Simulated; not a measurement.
A self-consistent single point of ScSi (Cm, 4 atoms in the cell) with the unnamed code.

Computed with LDA (PW92), default PAW files made with PBE (plane waves; the unnamed code).

The change in words: lattice scaled by 0.98; kpoints.mp_grid.grid: 9 9 9 → 10 10 10; scf.occupations.width: 0.1 eV → 0.05 eV. Reference geometry:
```xyz
4
Lattice="1.9870 -4.9287 0.0000 1.9870 4.9287 0.0000 0.0000 0.0000 3.6491" Properties=species:S:1:pos:R:3 pbc="T T T"
Sc     1.9870     3.5565     0.9623
Sc     1.9870    -3.5565     2.7368
Si     1.9870     0.7941     0.9123
Si     1.9870    -0.7941     2.7368
```

Reference input (self-consistent single point, DFT, LDA (PW92), plane waves, default PAW files made with PBE): basis.ecutwfc = 420 eV; kpoints.mp_grid.grid = 9 9 9; hamiltonian.xc = lda; hamiltonian.pseudopotentials = {kind: paw} (the program's default PAW files); scf.occupations.method = fermi_dirac; scf.occupations.width = 0.1 eV. This run's input differs from it in these lines:

Unnamed-code input:
```diff
@@ -2,5 +2,5 @@
   lattice:
-    - [1.986975, -4.928723, 0.000000]
-    - [1.986975, 4.928723, 0.000000]
-    - [0.000000, 0.000000, 3.649113]
+    - [1.947236, -4.830149, 0.000000]
+    - [1.947236, 4.830149, 0.000000]
+    - [0.000000, 0.000000, 3.576131]
   atoms:
@@ -13,3 +13,3 @@
 kpoints:
-  mp_grid: { grid: [9, 9, 9] }
+  mp_grid: { grid: [10, 10, 10] }
 hamiltonian:
@@ -18,3 +18,3 @@
 scf:
-  occupations: { method: fermi_dirac, width: 0.1 }
+  occupations: { method: fermi_dirac, width: 0.05 }
 output:
```

Log, with long lists cut:

```
SCF iter   1: F=—  HF=-5399.023358 eV  |F-HF|=—  |Δ(HF+E_count)|=         —  Δρ=4.85e-3  dr2=8.23e-3  ethr=1.77e-3  ⟨swp⟩=5.5  Hψ=27987  notcnv=0
all-band conjugate gradients solve this SCF's bands
preconditioner: auto → Kerker (q_TF=auto, 2.385 Å⁻¹)
SCF iter   2: F=—  HF=-5399.022243 eV  |F-HF|=—  |Δ(HF+E_count)|=   1.11e-3  Δρ=2.78e-3  dr2=3.11e-3  ethr=2.74e-5  ⟨swp⟩=1.4  Hψ=7773  notcnv=0
SCF iter   3: F=—  HF=-5399.021925 eV  |F-HF|=—  |Δ(HF+E_count)|=   3.19e-4  Δρ=4.86e-4  dr2=1.17e-4  ethr=1.04e-5  ⟨swp⟩=1.7  Hψ=5760  notcnv=0
SCF iter   4: F=—  HF=-5399.021900 eV  |F-HF|=—  |Δ(HF+E_count)|=   2.45e-5  Δρ=9.89e-5  dr2=4.84e-6  ethr=3.90e-7  ⟨swp⟩=2.8  Hψ=9649  notcnv=0
SCF iter   5: F=—  HF=-5399.021900 eV  |F-HF|=—  |Δ(HF+E_count)|=   1.21e-7  Δρ=2.43e-5  dr2=5.03e-7  ethr=1.61e-8  ⟨swp⟩=2.0  Hψ=7261  notcnv=0
SCF iter   6: F=—  HF=-5399.021900 eV  |F-HF|=—  |Δ(HF+E_count)|=   8.99e-8  Δρ=1.04e-5  dr2=1.25e-7  ethr=3.33e-10  ⟨swp⟩=5.5  Hψ=22087  notcnv=0
SCF iter   7: F=-5399.021900 eV  HF=-5399.021900 eV  |F-HF|=8.97e-9  |Δ(HF+E_count)|=   2.06e-8  Δρ=3.39e-6  dr2=1.21e-8  ethr=3.33e-10  ⟨swp⟩=5.0  Hψ=19786  notcnv=0
SCF 1 converged in 7 iterations: F = -5399.021900 eV  dr2 = 1.21e-8
Free energy (F): -5399.021900 eV
Internal energy: -5399.006610 eV  (E = F + TS)
E sigma→0 (E₀):  -5399.014255 eV
Entropy (-TS):   -0.015290 eV (-3.822 meV/atom)
Fermi energy:    11.051726 eV
--- Forces (eV/Å), atoms counted from 1 ---
  atom   1  Sc    -0.00000000    -0.03376065    -0.39930775
  atom   2  Sc     0.00000000     0.02317699     0.07458688
  atom   3  Si    -0.00000000     0.21594344     0.06668598
  atom   4  Si     0.00000000    -0.20535652     0.25803641
--- Stress (GPa, compression-positive) ---
        1.983659       0.000000       0.000000
        0.000000       2.877870       0.603024
        0.000000       0.603024       2.993599
  P = ⅓ Tr σ = 2.6184 GPa (26.184 kbar)
  The stress holds the Pulay correction. Without it, at fixed plane waves, as pw.x and ABINIT print it: P = 2.5881 GPa
```

The run converged in 7 iterations. Against the reference run the free energy is nearly the same (within 1 meV/atom), but only because the narrower smearing takes away most of the -TS term: the energy extrapolated to zero smearing falls from -5398.988 to -5399.014 eV. The pressure goes from -4.10 to 2.62 GPa and the largest force goes from 0.340 to 0.401 eV/Å.

The starting cell comes from a database of computed structures (which also holds hypothetical and non-ambient phases and stackings), without a prior relaxation at this level. Its lattice was rescaled by up to half a per cent. One atom was moved a little off its site on purpose, which lowers the symmetry to Cm. For this run, on top of that: lattice scaled by 0.98. The unnamed code's pressure includes its estimate of the finite-basis (Pulay) stress.

Cost on one core of a shared machine: roughly 30 s.
